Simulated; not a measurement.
Starting structure for the (11-20) surface of 2H silicon carbide (a metastable polymorph) in its 1x1 cell (cut with top plane 2 C + 2 Si, bottom plane 2 C + 2 Si), relaxed from an ideal cut (the real face may reconstruct), outermost plane spacing 1.55 Å in the ideal cut.

```yaml
crystal:
  lattice:
    - [5.07395, 0.00000, 0.00000]
    - [0.00000, 5.35579, 0.00000]
    - [0.00000, 0.00000, 27.00000]
  atoms:
    - { symbol: C, position: [0.37593, 0.83333, 0.29958] }
    - { symbol: C, position: [0.87593, 0.16667, 0.29958] }
    - { symbol: Si, position: [0.00007, 0.83333, 0.29958] }
    - { symbol: Si, position: [0.50007, 0.16667, 0.29958] }
    - { symbol: C, position: [0.37593, 0.33333, 0.35684] }
    - { symbol: C, position: [0.87593, 0.66667, 0.35684] }
    - { symbol: Si, position: [0.00007, 0.33333, 0.35684] }
    - { symbol: Si, position: [0.50007, 0.66667, 0.35684] }
    - { symbol: C, position: [0.37593, 0.83333, 0.41411] }
    - { symbol: C, position: [0.87593, 0.16667, 0.41411] }
    - { symbol: Si, position: [0.00007, 0.83333, 0.41411] }
    - { symbol: Si, position: [0.50007, 0.16667, 0.41411] }
    - { symbol: C, position: [0.37593, 0.33333, 0.47137] }
    - { symbol: C, position: [0.87593, 0.66667, 0.47137] }
    - { symbol: Si, position: [0.00007, 0.33333, 0.47137] }
    - { symbol: Si, position: [0.50007, 0.66667, 0.47137] }
    - { symbol: C, position: [0.37593, 0.83333, 0.52863] }
    - { symbol: C, position: [0.87593, 0.16667, 0.52863] }
    - { symbol: Si, position: [0.00007, 0.83333, 0.52863] }
    - { symbol: Si, position: [0.50007, 0.16667, 0.52863] }
    - { symbol: C, position: [0.37593, 0.33333, 0.58589] }
    - { symbol: C, position: [0.87593, 0.66667, 0.58589] }
    - { symbol: Si, position: [0.00007, 0.33333, 0.58589] }
    - { symbol: Si, position: [0.50007, 0.66667, 0.58589] }
    - { symbol: C, position: [0.37593, 0.83333, 0.64316] }
    - { symbol: C, position: [0.87593, 0.16667, 0.64316] }
    - { symbol: Si, position: [0.00007, 0.83333, 0.64316] }
    - { symbol: Si, position: [0.50007, 0.16667, 0.64316] }
    - { symbol: C, position: [0.37593, 0.33333, 0.70042] }
    - { symbol: C, position: [0.87593, 0.66667, 0.70042] }
    - { symbol: Si, position: [0.00007, 0.33333, 0.70042] }
    - { symbol: Si, position: [0.50007, 0.66667, 0.70042] }
```

Level of theory: PBE (plane waves to 420 eV, PAW).

Model: 32-atom slab, C16Si16, 10.8 Å thick at the start, 5x5x1 mesh, Fermi-Dirac 0.025 eV, dipole correction, all atoms relaxed; held to the start's symmetry, so lower structures may exist; no spin, no spin-orbit, no U.

### Question
Which atoms move most when this structure relaxes, how far, and what energy is gained?

### Answer
the energy falls by 2.03 eV. Moves over a fifth of the largest (Å, atoms counted from 1):

| atom | Δx | Δy | Δz |
|---|---|---|---|
| Si3 | 0.09 | 0.17 | 0.22 |
| Si4 | 0.09 | -0.17 | 0.22 |
| Si31 | 0.09 | 0.17 | -0.22 |
| Si32 | 0.09 | -0.17 | -0.22 |
| C1 | -0.08 | 0.02 | 0.04 |
| C2 | -0.08 | -0.02 | 0.04 |
| C29 | -0.08 | 0.02 | -0.04 |
| C30 | -0.08 | -0.02 | -0.04 |

Path of the relaxation:

```
step  E − E_final (eV)
----  ----------------
1                2.032
2                0.654
4                0.049
5                0.001
6                0.000
```
